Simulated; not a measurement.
A computed series for hypothetical I4_132 B: pressure series

Take B (space group I4_132, No. 214; a = 4.633 Å; a hypothetical phase, not in the database extracts checked) as the base.

Cell and atoms are relaxed at each pressure.

Levels (PAW): PBEsol (420 eV, no spin-orbit coupling); HSE06 (420 eV, no SOC).

Band gaps by level, all at the geometries relaxed with PBEsol:

```tsv
case	PBEsol	HSE06
base	1.41 eV	2.43 eV
pressure −1 GPa	1.41 eV	2.43 eV
pressure 0.3 GPa	1.41 eV	2.43 eV
pressure 0.7 GPa	1.41 eV	2.43 eV
pressure 1.5 GPa	1.41 eV	2.43 eV
pressure 3 GPa	1.41 eV	2.43 eV
pressure 5 GPa	1.41 eV	2.42 eV
pressure 7.5 GPa	1.40 eV	2.43 eV
```

At both levels the gap hardly moves over this range. Steps of 0.01 eV are too small to read as a trend.

Single points use the geometry relaxed with PBEsol. HSE06 was sampled on its mesh, a few special points and the semilocal edge points, so its gap is an upper bound. Load acts through the strain it causes; cell and atoms are relaxed under it. Whether these cells are dynamically stable was not tested. No other phases were tried under pressure.
